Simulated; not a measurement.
Functionals compared on F on the 1x1 (111) surface of fluorite (cut with top plane F), one in a 2x2 cell, started at the site 'over F at depth 1.6 Å', in the program (plane waves, PAW). The structure was relaxed with PBE; the other rows are single points on it, each with its references at the same level. Cutoff 420 eV (500 eV for r2SCAN). The points keep PBE's geometry, so the relaxation of a polaron and the settling of charge on one site are left out. All four functionals used the mesh 3x3x1.

Host crystal: fluorite, with a band gap (PBE, scalar-relativistic without spin-orbit coupling).

Slab: 37 atoms, 8.0 Å thick at the start under the adsorbate (thin: gaps and levels are the slab's own); k 3x3x1, smearing 0.01 eV, dipole-corrected; 16 atoms held, the rest relaxed; start symmetry kept, larger cells not searched; spin-polarised, ending with about 1.0 μB a cell, a value that depends on the mesh; orders that need a larger cell were not tried, no spin-orbit, no U, no dispersion correction. The slab shows no gap over 0.04 eV on its mesh. It is one chosen start, not shown to be the lowest state of the adsorbate. These notes are the PBE run's. r2SCAN: The program's check for a lower electronic state was not made. HSE06: The program's check for a lower electronic state was not made. Adsorption energies are against ½ F2(g). A negative adsorption energy means that the adsorbate is more stable on the surface than in its reference.

```json
[
 {"functional": "PBE", "adsorption energy (eV)": "0.76"},
 {"functional": "RPBE", "adsorption energy (eV)": "0.84"},
 {"functional": "r2SCAN", "adsorption energy (eV)": "0.84"},
 {"functional": "HSE06", "adsorption energy (eV)": "(withheld)"}
]
```

Problem. Fill in the missing entries.

Solution. 
- HSE06, adsorption energy (eV): 0.91

The program is a code for electronic structure.
